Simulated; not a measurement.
```
CELL_PARAMETERS angstrom
      7.00722     0.00000     0.00000
     -3.50361     6.06843     0.00000
      0.00000     0.00000    31.17100
ATOMIC_POSITIONS crystal
  Te 0.33493 0.16713 0.29585
  Te 0.33333 0.66667 0.29761
  Te 0.83287 0.16781 0.29585
  Te 0.83219 0.66507 0.29585
  Mo 0.16230 0.32395 0.35452
  Mo 0.16165 0.83770 0.35452
  Mo 0.66667 0.33333 0.35476
  Mo 0.67605 0.83835 0.35452
  Te 0.33523 0.16392 0.41439
  Te 0.33333 0.66667 0.40850
  Te 0.83608 0.17131 0.41439
  Te 0.82869 0.66477 0.41439
  Ir 0.19195 0.23761 0.49451
  Ir 0.33333 0.66667 0.49139
  Ir 0.47449 0.09499 0.49397
  Ir 0.62049 0.52551 0.49397
  Ir 0.76239 0.95433 0.49451
  Ir 0.90501 0.37951 0.49397
  Ir 0.04567 0.80805 0.49451
  Ir 0.38211 0.47689 0.56518
  Ir 0.52311 0.90522 0.56518
  Ir 0.66667 0.33333 0.56568
  Ir 0.80871 0.76320 0.56591
  Ir 0.95448 0.19129 0.56591
  Ir 0.09478 0.61789 0.56518
  Ir 0.23680 0.04552 0.56591
  Ir 0.42857 0.28571 0.63712
  Ir 0.57143 0.71429 0.63710
  Ir 0.71429 0.14286 0.63712
  Ir 0.85714 0.57143 0.63712
  Ir 0.00000 0.00000 0.63723
  Ir 0.14286 0.42857 0.63710
  Ir 0.28571 0.85714 0.63710
  Ir 0.19048 0.23810 0.70850
  Ir 0.33333 0.66667 0.70821
  Ir 0.47619 0.09524 0.70849
  Ir 0.61905 0.52381 0.70849
  Ir 0.76190 0.95238 0.70850
  Ir 0.90476 0.38095 0.70849
  Ir 0.04762 0.80952 0.70850
```

All values below come from PBE+D3(BJ) (plane waves to 420 eV, PAW). No spin–orbit coupling; the runs are not spin-polarised; with elements this heavy it can move edges by tenths of an eV. Its k-point mesh 6×6×1, Fermi–Dirac width 0.05 eV. A dipole correction is on.

### Question
Name the layers and their stacking, and give its binding and band alignment.

### Answer
Ir-slab (√7×√7) on MoTe2 (2×2), lattices twisted by 19.1°, started at a shift of (1/3,2/3) (MoTe2 trigonal-prismatic (1H); layers strained to one cell); the local minimum reached from a spacing of 2.9 Å, and another start can end elsewhere.
- step of the vacuum level across the stack (top less bottom) = +1.27 eV
- interaction energy of the frozen layers = -111.9 meV/Å²
- interaction energy without the D3 term at this geometry = -29.8 meV/Å²
- work functions of the lower and upper faces = 4.22 and 5.49 eV
- estimate of the barrier from a rigid shift of the sheet's edges = withheld, since binding this strong or this close can mix the sheet's bands with the metal's
- work function of the free Ir-slab face = 5.50 eV
- electron barrier by the Schottky–Mott rule, from the layers frozen as in the stack = 1.76 eV (more than the frozen sheet's gap of 1.05 eV: the rule, which leaves out bonding and charge transfer, puts the metal's Fermi level below the sheet's valence band edge, so this is no real barrier height)
